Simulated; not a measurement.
Functionals compared on Cl on the 1x1 (0001) surface of TiB2 (cut with top plane 2 B), one in a 2x2 cell, started at the site 'hollow B', in the program (plane waves, PAW). The structure was relaxed with PBE; the other rows are single points on it, each with its references at the same level. Cutoff 420 eV (500 eV for r2SCAN).

Slab: 45 atoms, 9.5 Å thick at the start under the adsorbate (thin: gaps and levels are the slab's own); k 5x5x1, smearing 0.1 eV, dipole-corrected; 20 atoms held, the rest relaxed; held to the start's symmetry, so lower structures may exist; no spin, no spin-orbit, no U, no dispersion correction. At the end it is bonded to B. In PBE it is, or lies within 0.03 eV of, the lowest of the starts that converged. These notes are the PBE run's. Adsorption energies are against ½ Cl2(g). A negative adsorption energy means that the adsorbate is more stable on the surface than in its reference.

| functional | adsorption energy (eV) | work function of the top face (eV) | change of the work function (eV) | rough cost of the single point |
|---|---|---|---|---|
| PBE | -1.51 | 6.01 | -0.03 | – |
| RPBE | ? | ? | ? | very roughly 120 core-seconds |
| r2SCAN | -1.65 | 6.17 | -0.01 | around 5 core-minutes (rough) |

### Question
Fill in the missing entries.

### Answer

- RPBE, adsorption energy (eV): -1.33
- RPBE, work function of the top face (eV): 5.93
- RPBE, change of the work function (eV): -0.01

The program is a quantum-chemistry and plane-wave code.
